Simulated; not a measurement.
Start from HgTe in the zinc blende structure (space group F-43m, No. 216; a = 6.573 Å). Axes: x, y, z lie along the cube axes.

Calculations: r2SCAN/PAW, no SOC.

Base values:

| Property | Result |
|---|---|
| Pressure | 0.0 GPa |

Now apply this change: tensile biaxial strain of 0.83 % in the plane normal to [111], as in epitaxy on a mismatched substrate; the out-of-plane cell vector and the atoms relax.

### Question
Predict the new energy relative to the base, valley order and pressure.

### Answer
The energy grows by 1.1 meV/atom; the valley order (the lowest conduction-band minima on the path, energy above the VBM, named in the base's zone) is Γ 0.02 eV; L along [111] 0.82 eV; L along [1-1-1] 0.97 eV; the pressure (mean of the normal stresses, compression positive) goes from zero to -0.4 GPa.

Spin-orbit coupling, missing from the scalar runs, is strong in HgTe and splits the p-like levels at Γ by far more than this strain does. No phonon test of stability was made. The final runs are not spin-polarised. The 0.02 eV at Γ is smaller than the width of the smearing (0.05 eV), so it is no sign of a usable gap.
